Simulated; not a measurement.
We consider Fe2P (P-62m, No. 189), described by rVV10 (PAW).

Numerical settings: plane-wave cutoff 520 eV, 12×12×16 k mesh (along the axes of the cell as run), Fermi–Dirac smearing 0.05 eV, spin-polarised with parallel moments, scalar-relativistic PAW data made under PBE.

The cell is scaled about its equilibrium volume:

Shape and atoms are relaxed at each volume.

```csv
V (Å³/atom),P (GPa),moment (μB per cell of 9 atoms),c (Å),a (Å)
10.799,8.88,8.05,3.410,5.737
11.024,4.27,8.39,3.429,5.780
11.249,0.00,8.62,3.450,5.821
11.474,-3.89,8.78,3.473,5.859
11.699,-7.41,8.90,3.497,5.896
```

Note: the magnetic order was assumed, not searched for or taken from measurement; the bulk modulus comes from volumes at which shape and atoms were relaxed.

The program is a first-principles code.
